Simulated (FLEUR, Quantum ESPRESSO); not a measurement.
## One structure in several programs: Gd2O3 (P-3m1, 5 atoms in the cell)

Self-consistent single point.

```
Gd2O3
1.0
    3.72853     0.00000     0.00000
   -1.86427     3.22900     0.00000
    0.00000     0.00000     5.89413
Gd O
2 3
Direct
  0.66667   0.33333   0.75212
  0.33333   0.66667   0.24788
  0.00000   0.00000   0.00000
  0.66667   0.33333   0.35431
  0.33333   0.66667   0.64569
```
Moments meant for the start (each program seeds them in its own way; μB, in the order of the atoms Gd Gd O O O): 7.0 7.0 0.0 0.0 0.0.

All programs got the same cell, k-point mesh and kind of occupations, and the same starting moments (in FLEUR's words: jspins = 2; fermiSmearingEnergy = 0.00036749 Htr; mesh (inpgen div1-3) = 7 7 4); potentials, basis and cutoffs are each program's usual ones.

```tsv
code	model	largest force (eV/Å)	size of the net moment (μB/atom)	cutoff
FLEUR	PBEsol, all-electron FLAPW (FLEUR), scalar-relativistic valence	0.129	2.80	Kmax 4.2 1/bohr
Quantum ESPRESSO	PBEsol, SSSP 1.1.2 efficiency (PBE) pseudopotentials	0.138	2.00	55 Ry
```

Size of the force on each atom (eV/Å):

| code | Gd1 | Gd2 | O3 | O4 | O5 |
|---|---|---|---|---|---|
| FLEUR | 0.129 | 0.129 | 0.000 | 0.026 | 0.026 |
| Quantum ESPRESSO | 0.138 | 0.138 | 0.000 | 0.031 | 0.031 |

The table gives sizes only: on Gd1, Gd2, O4 and O5 the forces of the two runs point in opposite directions.

The spread over the programs that give each value: size of the largest force within 0.009 eV/Å (no agreement, as the directions are opposite); size of the net moment within 0.80 μB/atom.

The starting cell comes from a database of computed structures (which also holds hypothetical and non-ambient phases and stackings), without a prior relaxation at this level. On FLEUR's run: Spin-orbit coupling is off. The magnetic order is the one reached from the typed start; others were not searched systematically. With U or open f shells several self-consistent states can exist. The f electrons are in the valence without U or exact exchange, which can misplace them near the Fermi level. Spin-orbit terms, which matter for f shells, are left out. Values depend on the basis (sphere radii, cutoffs, local orbitals), which need not be converged.

Task: Why do the programs differ, and what cannot be compared?

Result: The two runs ended in different magnetic states. FLEUR has 14 μB per cell, as expected for two Gd³⁺ ions with seven parallel 4f spins each. Quantum ESPRESSO left the typed start and converged on another state with 10 μB per cell, about 5 μB on each Gd, which is not the expected high-spin state. So neither the moments nor the forces test the potentials or the basis here; for that, both runs must first reach the same state. The zero of total energies and Fermi levels follows the potentials and each program's conventions, so they are not compared here. FLEUR treats all electrons, but the usual bases taken here (sphere radii, linearisation, local orbitals, empty states) were not tested for convergence, so the values are no reference for the others. Site moments depend on each program's spheres or projections; the total moment of the cell does not.

Left out of this page: unnamed code (with a known weakness of the program).
